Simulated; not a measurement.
```yaml
crystal:
  lattice:
    - [2.48933, 0.00000, 0.00000]
    - [-1.24467, 2.15582, 0.00000]
    - [0.00000, 0.00000, 22.41763]
  atoms:
    - { symbol: Ni, position: [0.00000, 0.00000, 0.99972], spin: 0.7 }
    - { symbol: Ni, position: [0.33333, 0.66667, 0.09054], spin: 0.7 }
    - { symbol: Ni, position: [0.00000, 0.00000, 0.18165], spin: 0.7 }
    - { symbol: Ni, position: [0.33333, 0.66667, 0.27264], spin: 0.7 }
    - { symbol: Ni, position: [0.00000, 0.00000, 0.36360], spin: 0.7 }
    - { symbol: Ni, position: [0.33333, 0.66667, 0.45458], spin: 0.7 }
    - { symbol: Ni, position: [0.00000, 0.00000, 0.54555], spin: 0.7 }
    - { symbol: Ni, position: [0.33333, 0.66667, 0.63653], spin: 0.7 }
    - { symbol: Ni, position: [0.00000, 0.00000, 0.72764], spin: 0.7 }
    - { symbol: Ni, position: [0.33333, 0.66667, 0.81846], spin: 0.7 }
    - { symbol: Ni, position: [0.66667, 0.33333, 0.90909], spin: 0.7 }
```

Computed with PBE (plane waves to 420 eV, PAW). Scalar-relativistic, without spin–orbit coupling. Its k-point mesh 27×27×4, Fermi–Dirac width 0.1 eV.

Question: This stack holds a planar fault. Which, and at what energy?

Answer: 1 × E fault in 2H of Ni (in a parent form that need not be the stable one; started ferromagnetic), layers chhhhhhhhcc; about -235 mJ/m² each.
